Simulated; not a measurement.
System: Al vacancy in zinc-blende AlSb (charge state -3). These are PBE, PAW (plane waves to 420 eV) values and carry that method's errors.

Settings: 64 host sites, the relaxed PBE lattice, one k-point at (0.250, 0.250, 0.250), smearing 0.01 eV, spin-restricted, no image-charge correction. Static, classical nuclei. Spin-orbit coupling is left out. The charge state is imposed; whether it is stable for some Fermi level was not computed. Forms of the defect that were not tried may lie lower.

Barriers: single points on a 2×2×2 k-point mesh shifted by half a step at the bands' geometries.

The only route run: a nearby Al atom hops onto the vacant site; the atom moves 4.24 Å along (0.00, 0.48, -0.48) of the unit cell; the moving atom starts with neighbours Sb at 2.67, Sb at 2.71, 2 Sb at 2.73 Å and ends with Sb at 2.67, Sb at 2.71, 2 Sb at 2.73 Å. Its barrier is 1.52 eV. The saddle point's order was not checked. The defect has 12 equivalent sites to jump to, 4.40 Å away. Attempt frequency: take 10 THz as a typical guess.

Estimate the defect's diffusion coefficient at 1000 K, how far it wanders in 1 s, and how much an error of 0.1 eV in the barrier would matter.

kT = 0.0862 eV, so each jump happens at Γ = ν exp(−E/kT) = 1.0e13 × exp(−17.64) ≈ 2.2e+05 s⁻¹. For uncorrelated jumps in a cubic host D = z λ² Γ / 6 = 12 × (4.40e-8 cm)² × 2.2e+05 / 6 ≈ 8.5e-10 cm²/s. The root-mean-square distance is √(6Dt) ≈ 700 nm. An error of 0.1 eV changes D by a factor exp(0.1/kT) ≈ 3.2, and the distance by its square root. This is the isolated defect's own diffusivity; trapping, its concentration and zero-point motion are left out.
